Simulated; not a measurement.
**(Ru,Ta): RuTa3**

A 32-atom cell of (Ru,Ta) started in the hexagonal close-packed structure, site fractions Ru 0.250, Ta 0.750, short-range order 0.00 among the nearest mixed sites of the first mixed sublattice (0 is random, a negative value favours unlike neighbours), space group P1 at the end.

Level of theory: PBE (plane waves to 420 eV, PAW). Scalar-relativistic, without spin–orbit coupling; the runs are not spin-polarised. Its k-point mesh 5×5×5, Fermi–Dirac width 0.05 eV.

* **volume per atom**: 17.04 Å³
* **Ta–Ta bonds (within 1.22 times the sum of covalent radii)**: 3.015 Å on average, from 2.741 to 3.342 (126)
* **Ru–Ta bonds (within 1.22 times the sum of covalent radii)**: 2.957 Å on average, from 2.682 to 3.296 (84)
* **Ru–Ru bonds (within 1.22 times the sum of covalent radii)**: 3.044 Å on average, from 2.827 to 3.262 (14)
* **check of the structure type**: not passed: over a tenth of the atoms count other neighbours than the ideal type within 1.2 times their shortest bond (scaled by covalent radii), so no mixing enthalpy is given

```xyz
32
Lattice="0.7792 -7.9818 -4.6324 -0.7741 7.9475 -4.5451 7.1316 3.3564 4.6323" Properties=species:S:1:pos:R:3 pbc="T T T"
Ta     0.9632    -0.5598    -3.4420
Ru    -0.1804     2.0016    -3.3992
Ta     0.5873    -5.9784    -3.4818
Ta     3.0017     7.6434    -3.3731
Ta     2.4967     2.2374    -3.3728
Ta     2.5672     2.2060     1.1338
Ru     1.3931     4.8160    -3.4360
Ta     2.1596    -3.1723    -3.4788
Ta     0.1527     7.3182    -3.4038
Ta     6.5483    -0.0202     1.1747
Ta     5.3658     2.5493     1.1198
Ta     4.1711     5.0107    -3.4226
Ta     4.1981     5.0875     1.1955
Ta     3.7671    -0.3521    -3.4395
Ta     5.8559     7.9140     1.2583
Ru     5.3671     2.4653    -3.4347
Ta     2.9108    -1.7266    -1.1228
Ru     1.7884     0.7761    -1.1464
Ta     1.7329     0.8143    -5.7277
Ta     4.9789     6.4362    -1.0833
Ta     4.5989     1.1138    -1.1946
Ta     4.6075     1.0886    -5.6603
Ta     3.3484     3.6483    -1.1265
Ta     4.1574    -4.3136    -1.1655
Ta     2.9033    -1.7839    -5.7842
Ta     0.5894     3.4134    -5.6572
Ru     7.3229     1.3724     3.4960
Ru     6.1426     3.9777    -1.1400
Ta     7.0088    -4.0616    -1.1637
Ta     5.7730    -1.4828    -1.1192
Ru     1.3664    -4.5781    -5.6601
Ru     7.3172     1.3450    -1.1213
```
